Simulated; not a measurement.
CaO under load (space group Fm-3m), r2SCAN, rigid bands run with an electronic-structure code. Condition of this run: hydrostatic pressure of 2.2 GPa (compression positive) (the target of the relaxation). Band gap 4.19 eV, N_c = 3.88e19 cm⁻³ and N_v = 1.62e20 cm⁻³ at 300 K, conductivity masses of 0.560 mₑ (electrons) and 1.37 mₑ (holes). Take k_BT = 0.02585 eV.

### Question
A film of it is 8 nm thick. Estimate the confinement energies in an infinite well.

### Answer
ħ²π²/(2m t²) = 0.376 eV·nm²/(m/mₑ × t²) gives 10.5 meV for electrons and 4.29 meV for holes, so the gap would widen to about 4.20 eV. Finite barriers and nonparabolic bands lower this, and with several valleys or bands the heaviest mass along the normal sets the lowest level, not this average.

### Question
What thermal injection velocity √(2k_BT/πm) limits a ballistic channel?

### Answer
7.19e6 cm/s for electrons and 4.60e6 cm/s for holes, a ratio of √(m_h/m_e) = 1.56, for dilute carriers.

### Question
Find the intrinsic carrier density and the intrinsic Fermi level.

### Answer
n_i = √(N_c N_v) exp(−E_g/2k_BT) = 7.93e19 × exp(−81.04) = 5.1e-16 cm⁻³. The level lies (k_BT/2) ln(N_v/N_c) = 18 meV from mid-gap (positive towards the conduction band). Each 0.1 eV added to the gap lowers n_i by a factor of 6.9.

Rigid bands with the computed gap; masses take one relaxation time for all states. Spin-orbit coupling is left out; where it splits the top of the valence band, N_v and the p-type Seebeck coefficient come out somewhat high without it. Geometry: cell and atoms relaxed with PBEsol.
